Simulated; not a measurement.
**(SiC)2/(MgO)6 wurtzite (10-10) superlattice on GaN (SiC and MgO held in this type, which need not be the stable form)**

A (10-10) superlattice of 2 layers of SiC and 6 of MgO (both in the wurtzite type), in-plane lattice that of GaN; the cell holds Si4C4Mg12O12 (SiC and MgO held in this type, which need not be the stable form).

Method: PBE (plane waves to 420 eV, PAW). No spin–orbit coupling; PBE gaps are too small against experiment. Its k-point mesh 7×5×1, Fermi–Dirac width 0.01 eV.

The period is 22.51 Å and the in-plane lattice vector is 3.218 Å. The strain of bulk SiC held on this lattice, in plane and along the normal is +4.08 and +3.34 %, then -1.06 %. The PBE gap of the superlattice over the mesh and listed points off it is 0.91 eV.

```xyz
32
Lattice="3.2181 0.0000 0.0000 0.0000 5.2437 0.0000 0.0000 0.0000 22.5098" Properties=species:S:1:pos:R:3 pbc="T T T"
Si     0.0000    -0.1494     0.0169
C      0.0000     1.7048     0.1336
Si     1.6091     2.3763     0.8902
C      1.6091     4.3489     0.7454
Si     1.6091    -0.2455     2.5954
C      1.6091     1.7270     2.7402
Si     0.0000     2.4725     3.4687
C      0.0000     4.3267     3.3520
Mg     0.0000    -0.0314     5.3013
O      0.0000     2.0321     5.2136
Mg     1.6091     2.6943     6.2407
O      1.6091     4.6805     6.3544
Mg     1.6091     0.0677     8.2127
O      1.6091     2.0779     8.1389
Mg     0.0000     2.6951     9.1456
O      0.0000     4.7002     9.1979
Mg     0.0000     0.0727    11.0823
O      0.0000     2.0808    11.0440
Mg     1.6091     2.6953    12.0349
O      1.6091     4.7024    12.0677
Mg     1.6091     0.0734    13.9605
O      1.6091     2.0805    13.9277
Mg     0.0000     2.6946    14.9130
O      0.0000     4.7026    14.9513
Mg     0.0000     0.0732    16.8498
O      0.0000     2.0783    16.7974
Mg     1.6091     2.6895    17.7827
O      1.6091     4.6997    17.8564
Mg     1.6091     0.0724    19.7547
O      1.6091     2.0586    19.6410
Mg     0.0000     2.5904    20.6941
O      0.0000     4.6540    20.7818
```
